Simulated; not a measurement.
# F on the 1x1 (110) surface of zinc-blende GaAs (cut with top plane As + Ga), one in a 2x1 cell, started at the site 'bridge As-Ga (span 5.0 Å)'

All values below come from r2SCAN, at the PBE geometry and the start's symmetry (plane waves to 500 eV, PAW).

Model: 21-atom slab, 8.6 Å thick at the start under the adsorbate (thin: gaps and levels are the slab's own), 3x4x1 mesh, Fermi-Dirac 0.01 eV, dipole correction, single point; no symmetry held, on the structure that PBE left; spin-polarised, ending with about 1.0 μB a cell; orders that need a larger cell were not tried, no spin-orbit, no U, no dispersion correction. The program's check for a lower electronic state was not made. At the end it is bonded to Ga. In PBE it is, or lies within 0.03 eV of, the lowest of the starts that converged; the order may differ at this level.

```
Item                                                                                                                                             Result
--------------------------------------------------------------------------------------  ---------------------------------------------------------------
adsorption energy against ½ F2(g) at the same level                                                                                            -2.89 eV
change of the step from the bottom to the top vacuum level, against the clean slab                                                              0.92 eV
height of the binding atom over the mean of the host atoms within 0.3 Å of the top one                                                          1.027 Å
magnetic moment of the cell                                                                                                                     1.00 μB
nearest host atoms of the binding atom                                                                         Ga at 1.80 Å, As at 3.37 Å, As at 3.53 Å
note                                                                                    in the relaxation the adsorbate left its starting site by 1.2 Å
cost                                                                                                             about 30 core-minutes (a rough figure)
```

A negative adsorption energy means that the adsorbate is more stable on the surface than in its reference.
